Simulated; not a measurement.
```yaml
crystal:
  lattice:
    - [5.47000, 0.00003, 0.00706]
    - [8.20522, 13.67243, -0.26248]
    - [1.86574, 1.22765, 29.16798]
  atoms:
    - { symbol: Si, position: [0.16791, 0.98150, 0.07499] }
    - { symbol: Si, position: [0.57585, 0.11477, 0.03678] }
    - { symbol: Si, position: [0.53857, 0.31563, 0.03739] }
    - { symbol: Si, position: [0.86864, 0.56900, 0.03806] }
    - { symbol: Si, position: [0.87840, 0.78900, 0.06942] }
    - { symbol: Ga, position: [0.06941, 0.14675, 0.04904] }
    - { symbol: Si, position: [0.95206, 0.37078, 0.03764] }
    - { symbol: Ga, position: [0.43497, 0.50983, 0.05490] }
    - { symbol: Si, position: [0.53980, 0.77229, 0.03358] }
    - { symbol: Si, position: [0.96887, 0.90826, 0.03541] }
    - { symbol: Si, position: [0.55958, 0.99088, 0.16490] }
    - { symbol: Si, position: [0.73267, 0.19410, 0.15848] }
    - { symbol: Si, position: [0.91472, 0.39241, 0.15681] }
    - { symbol: Si, position: [0.13730, 0.59166, 0.16092] }
    - { symbol: Si, position: [0.35170, 0.78192, 0.16297] }
    - { symbol: Si, position: [0.71120, 0.07805, 0.11454] }
    - { symbol: Si, position: [0.80607, 0.30106, 0.10567] }
    - { symbol: Si, position: [0.89002, 0.53416, 0.11925] }
    - { symbol: Si, position: [0.37874, 0.65863, 0.11433] }
    - { symbol: Si, position: [0.51658, 0.87770, 0.12478] }
    - { symbol: Si, position: [0.02508, 0.98662, 0.25545] }
    - { symbol: Si, position: [0.21073, 0.18720, 0.25385] }
    - { symbol: Si, position: [0.40974, 0.38295, 0.25416] }
    - { symbol: Si, position: [0.61430, 0.58391, 0.25436] }
    - { symbol: Si, position: [0.81805, 0.78690, 0.25684] }
    - { symbol: Si, position: [0.12324, 0.09123, 0.20668] }
    - { symbol: Si, position: [0.31199, 0.29044, 0.20474] }
    - { symbol: Si, position: [0.51871, 0.48540, 0.20791] }
    - { symbol: Si, position: [0.73578, 0.68772, 0.21053] }
    - { symbol: Si, position: [0.94434, 0.88599, 0.21033] }
    - { symbol: Si, position: [0.49401, 0.98194, 0.34949] }
    - { symbol: Si, position: [0.68695, 0.17935, 0.34929] }
    - { symbol: Si, position: [0.89016, 0.37933, 0.34708] }
    - { symbol: Si, position: [0.08524, 0.58186, 0.34726] }
    - { symbol: Si, position: [0.29114, 0.78313, 0.35010] }
    - { symbol: Si, position: [0.60137, 0.08397, 0.30083] }
    - { symbol: Si, position: [0.79822, 0.28131, 0.30131] }
    - { symbol: Si, position: [0.00020, 0.48218, 0.30091] }
    - { symbol: Si, position: [0.20713, 0.68409, 0.30256] }
    - { symbol: Si, position: [0.40636, 0.88493, 0.30321] }
    - { symbol: Si, position: [0.96541, 0.97715, 0.44623] }
    - { symbol: Si, position: [0.15235, 0.17576, 0.44231] }
    - { symbol: Si, position: [0.36289, 0.37927, 0.43934] }
    - { symbol: Si, position: [0.56174, 0.57520, 0.43977] }
    - { symbol: Si, position: [0.77181, 0.77686, 0.44396] }
    - { symbol: Si, position: [0.07782, 0.07602, 0.39589] }
    - { symbol: Si, position: [0.26932, 0.27837, 0.39554] }
    - { symbol: Si, position: [0.47651, 0.47902, 0.39220] }
    - { symbol: Si, position: [0.68160, 0.67968, 0.39616] }
    - { symbol: Si, position: [0.87720, 0.88148, 0.39753] }
    - { symbol: Ga, position: [0.47330, 0.96536, 0.53541] }
    - { symbol: Si, position: [0.51081, 0.20945, 0.53573] }
    - { symbol: Ga, position: [0.89255, 0.36087, 0.53187] }
    - { symbol: Si, position: [0.00499, 0.57813, 0.53505] }
    - { symbol: Si, position: [0.37444, 0.73014, 0.53638] }
    - { symbol: Si, position: [0.53847, 0.08401, 0.49057] }
    - { symbol: Si, position: [0.73282, 0.27620, 0.48763] }
    - { symbol: Si, position: [0.95236, 0.47798, 0.48517] }
    - { symbol: Si, position: [0.16569, 0.66899, 0.48991] }
    - { symbol: Si, position: [0.35806, 0.86553, 0.49253] }
    - { symbol: Ru, position: [0.69299, 0.97651, 0.60707] }
    - { symbol: Ru, position: [0.69898, 0.13954, 0.60716] }
    - { symbol: Ru, position: [0.69181, 0.30784, 0.60310] }
    - { symbol: Ru, position: [0.69224, 0.47544, 0.60257] }
    - { symbol: Ru, position: [0.68505, 0.64475, 0.60027] }
    - { symbol: Ru, position: [0.68412, 0.81403, 0.60460] }
    - { symbol: Ru, position: [0.17796, 0.97597, 0.60747] }
    - { symbol: Ru, position: [0.19165, 0.14037, 0.60422] }
    - { symbol: Ru, position: [0.20006, 0.30622, 0.60271] }
    - { symbol: Ru, position: [0.19349, 0.47536, 0.60352] }
    - { symbol: Ru, position: [0.18796, 0.64340, 0.59872] }
    - { symbol: Ru, position: [0.17786, 0.81506, 0.60562] }
    - { symbol: Ru, position: [0.83443, 0.85995, 0.67717] }
    - { symbol: Ru, position: [0.83956, 0.02556, 0.68091] }
    - { symbol: Ru, position: [0.84361, 0.19257, 0.67727] }
    - { symbol: Ru, position: [0.83721, 0.36042, 0.67517] }
    - { symbol: Ru, position: [0.83813, 0.52636, 0.67549] }
    - { symbol: Ru, position: [0.84099, 0.69270, 0.67411] }
    - { symbol: Ru, position: [0.34116, 0.85870, 0.67846] }
    - { symbol: Ru, position: [0.33518, 0.02706, 0.67754] }
    - { symbol: Ru, position: [0.33778, 0.19272, 0.67690] }
    - { symbol: Ru, position: [0.34177, 0.35869, 0.67652] }
    - { symbol: Ru, position: [0.34155, 0.52738, 0.67352] }
    - { symbol: Ru, position: [0.33393, 0.69395, 0.67663] }
    - { symbol: Ru, position: [0.64780, 0.96792, 0.75164] }
    - { symbol: Ru, position: [0.64853, 0.13591, 0.75138] }
    - { symbol: Ru, position: [0.65125, 0.30197, 0.75015] }
    - { symbol: Ru, position: [0.65050, 0.46840, 0.74981] }
    - { symbol: Ru, position: [0.65082, 0.63485, 0.74890] }
    - { symbol: Ru, position: [0.65211, 0.80020, 0.75180] }
    - { symbol: Ru, position: [0.15196, 0.96766, 0.75221] }
    - { symbol: Ru, position: [0.14936, 0.13527, 0.75159] }
    - { symbol: Ru, position: [0.14802, 0.30202, 0.75032] }
    - { symbol: Ru, position: [0.15105, 0.46853, 0.74885] }
    - { symbol: Ru, position: [0.15069, 0.63426, 0.74924] }
    - { symbol: Ru, position: [0.14979, 0.80119, 0.75059] }
    - { symbol: Ru, position: [0.79820, 0.85249, 0.82558] }
    - { symbol: Ru, position: [0.79679, 0.01821, 0.82698] }
    - { symbol: Ru, position: [0.80168, 0.18460, 0.82640] }
    - { symbol: Ru, position: [0.79854, 0.35204, 0.82554] }
    - { symbol: Ru, position: [0.79888, 0.51893, 0.82487] }
    - { symbol: Ru, position: [0.80073, 0.68436, 0.82477] }
    - { symbol: Ru, position: [0.29870, 0.85161, 0.82626] }
    - { symbol: Ru, position: [0.29965, 0.01902, 0.82622] }
    - { symbol: Ru, position: [0.29777, 0.18502, 0.82584] }
    - { symbol: Ru, position: [0.29850, 0.35237, 0.82508] }
    - { symbol: Ru, position: [0.29834, 0.51877, 0.82391] }
    - { symbol: Ru, position: [0.29908, 0.68514, 0.82472] }
    - { symbol: Ru, position: [0.60575, 0.95834, 0.90170] }
    - { symbol: Ru, position: [0.61025, 0.12872, 0.89944] }
    - { symbol: Ru, position: [0.61163, 0.29354, 0.89799] }
    - { symbol: Ru, position: [0.60680, 0.46203, 0.89841] }
    - { symbol: Ru, position: [0.59705, 0.62855, 0.89852] }
    - { symbol: Ru, position: [0.61924, 0.79244, 0.89853] }
    - { symbol: Ru, position: [0.11244, 0.96114, 0.89964] }
    - { symbol: Ru, position: [0.10863, 0.12604, 0.90210] }
    - { symbol: Ru, position: [0.11384, 0.29415, 0.89845] }
    - { symbol: Ru, position: [0.10675, 0.46262, 0.89889] }
    - { symbol: Ru, position: [0.12335, 0.62696, 0.89780] }
    - { symbol: Ru, position: [0.10533, 0.79084, 0.89842] }
    - { symbol: Ru, position: [0.76817, 0.84030, 0.97749] }
    - { symbol: Ru, position: [0.75687, 0.01036, 0.97124] }
    - { symbol: Ru, position: [0.75973, 0.18041, 0.97931] }
    - { symbol: Ru, position: [0.76340, 0.34634, 0.96998] }
    - { symbol: Ru, position: [0.74627, 0.51371, 0.97351] }
    - { symbol: Ru, position: [0.77709, 0.67268, 0.96782] }
    - { symbol: Ru, position: [0.26142, 0.83926, 0.96797] }
    - { symbol: Ru, position: [0.26063, 0.00585, 0.97519] }
    - { symbol: Ru, position: [0.25918, 0.17981, 0.97215] }
    - { symbol: Ru, position: [0.25192, 0.34942, 0.97144] }
    - { symbol: Ru, position: [0.25561, 0.51705, 0.97321] }
    - { symbol: Ru, position: [0.32092, 0.68030, 0.03223] }
```

The first 60 atoms are the substrate (Si), the rest the film (Ru).

All values below come from PBE (plane waves to 420 eV, PAW). No spin–orbit coupling; the runs are not spin-polarised; PBE gaps are too small against experiment. Its k-point mesh 6×2×1, Fermi–Dirac width 0.05 eV.

### Question
Describe the bonding at the interfaces and give the barriers.

### Answer
A periodic stack without vacuum, hcp Ru (0 0 1) on silicon (0 0 1), Ga on 2 of 5 substrate sites at each interface (film strained to the substrate, faces as cut): substrate slab Si56Ga4, film Ru72, surface cells [[0, -1], [5, 1]] and [[2, 2], [0, 6]], film strained by -3.3 and +0.5 %, faces Si/Si and Ru/Ru as cut (like faces can put a slab off its formula).
* **interface area**: 74.8 Å²
* **period**: 29.18 Å
* **gaps between the outermost planes at the two interfaces**: 1.82 and 0.04 Å (at the second, one Ru atom has left the film's face and sits level with the outermost Si atoms, so the two interfaces differ; the barriers below are single values for the whole stack)
* **Ru–Si contacts across the interfaces within 1.22 times the sum of covalent radii**: 35, mean 2.54 Å
* **Ga–Ru contacts across the interfaces within 1.22 times the sum of covalent radii**: 13, mean 2.69 Å
* **hole barrier (PBE)**: 0.13 eV
* **electron barrier (PBE)**: 0.48 eV
